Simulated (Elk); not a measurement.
**Short convergence ladders for LaS (Fm-3m, 2 atoms in the cell)**

```xyz
2
Lattice="0.0000 2.9504 2.9504 2.9504 0.0000 2.9504 2.9504 2.9504 0.0000" Properties=species:S:1:pos:R:3 pbc="T T T"
La     0.0000     0.0000     0.0000
S      2.9504     2.9504     2.9504
```

Base method: PBEsol, all-electron FP-LAPW, Elk's shipped species files, APW+lo basis with extra local orbitals in Elk.

Base settings: xctype = 22; rgkmax = 7.5; swidth = 0.00367493 Ha; ngridk = 5 5 5; tforce = true; gmaxvr = 18 1/bohr; lmaxapw = 10; lmaxo = 8; nxlo = 2; lorbcnd = true.

Core times come from one kind of shared machine, to one figure; runs under 30 s give none.

**Shifted k-point meshes**

In this ladder: vkloff = 0.5 0.5 0.5.

Only quantities that move along the ladder and can be compared are tabulated.

```csv
ngridk,free energy less the last step's (meV/atom),core time / last (rough)
2 2 2,6.96,–
4 4 4,9.57,0.1
6 6 6,0.71,0.2
8 8 8,-0.38,0.3
10 10 10,-0.26,0.4
13 13 13,0.00,1
```

Coarsest ngridk that holds the free energy within 1 meV/atom of the last step, with all finer ones: 6 6 6, at about 0.2 of the last step's time; the step before is off by 9.6 meV/atom.

**The k-point mesh at a smearing width of 0.3 eV**

In this ladder: swidth = 0.0110248 Ha.

Only quantities that move along the ladder and can be compared are tabulated.

| ngridk | free energy less the last step's (meV/atom) | core time / last (rough) |
|---|---|---|
| 4 4 4 | 6.60 | – |
| 6 6 6 | -2.11 | 0.1 |
| 9 9 9 | -0.25 | 0.2 |
| 13 13 13 | -0.02 | 0.3 |
| 19 19 19 | -0.01 | 0.5 |
| 23 23 23 | 0.00 | 1 |

Coarsest ngridk that holds the free energy within 0.5 meV/atom of the last step, with all finer ones: 9 9 9, at about 0.2 of the last step's time; the step before is off by 2.1 meV/atom.

**The width of Methfessel-Paxton smearing**

In this ladder: ngridk = 8 8 8; stype = 1.

Narrow widths need finer meshes than wide ones, so the last steps can hold mesh noise.

Only quantities that move along the ladder and can be compared are tabulated; pressure and forces are left out, as mesh noise rules them at narrow widths.

| swidth | total energy (no entropy term) less the last step's (meV/atom) |
|---|---|
| 0.0367493 Ha | -174.12 |
| 0.0183747 Ha | -1.92 |
| 0.0110248 Ha | -0.36 |
| 0.00367493 Ha | 0.00 |

Widest swidth that holds the total energy (no entropy term) within 1 meV/atom of the last step, with all finer ones: 0.0110248 Ha; the step before is off by 1.9 meV/atom.

On the base run: the starting cell comes from a database of computed structures (which also holds hypothetical and non-ambient phases and stackings), without a prior relaxation at this level. Its lattice was rescaled by up to half a per cent. Values depend on the basis (sphere radii, cutoffs, local orbitals), which need not be converged.

Left out of this page: 2 runs of the series outside the window shown, repeating another row's setting, or not comparable.
